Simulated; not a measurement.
# Response to strain in AlN

Take AlN in the zinc blende structure (space group F-43m, No. 216; a = 4.4032 Å) as the base. Axes: x, y, z lie along the cube axes.

Strains are applied to the cell and any free atomic positions relax; under biaxial strain the out-of-plane vector relaxes too.

All numbers come from DFT with PBE, PAW potentials and a 420 eV plane-wave cutoff, no spin-orbit coupling.

Notes on the quantities. energy relative to the base: free energy F.

```json
[
 {"biaxial strain, plane normal [001], relaxed out of plane (%)": "0", "energy relative to the base (meV/atom)": "0.0"},
 {"biaxial strain, plane normal [001], relaxed out of plane (%)": "0.5", "energy relative to the base (meV/atom)": "0.4"},
 {"biaxial strain, plane normal [001], relaxed out of plane (%)": "1", "energy relative to the base (meV/atom)": "?"},
 {"biaxial strain, plane normal [001], relaxed out of plane (%)": "1.5", "energy relative to the base (meV/atom)": "3.9"},
 {"biaxial strain, plane normal [001], relaxed out of plane (%)": "2", "energy relative to the base (meV/atom)": "6.8"},
 {"biaxial strain, plane normal [001], relaxed out of plane (%)": "2.5", "energy relative to the base (meV/atom)": "10.5"},
 {"biaxial strain, plane normal [001], relaxed out of plane (%)": "3", "energy relative to the base (meV/atom)": "14.9"}
]
```

### Question
Fit ΔE = Aε² + Bε³ (ε in %) to the rows shown and predict the withheld row.

### Answer
Least squares on the printed values gives A = 1.80 and B = -0.047 meV/atom (largest residual 0.0 meV/atom); this predicts 1.7 meV/atom, and the run gives 1.7 meV/atom, in agreement.

No phonon test of stability was made. This is not the structure that AlN has at room temperature and ambient pressure.
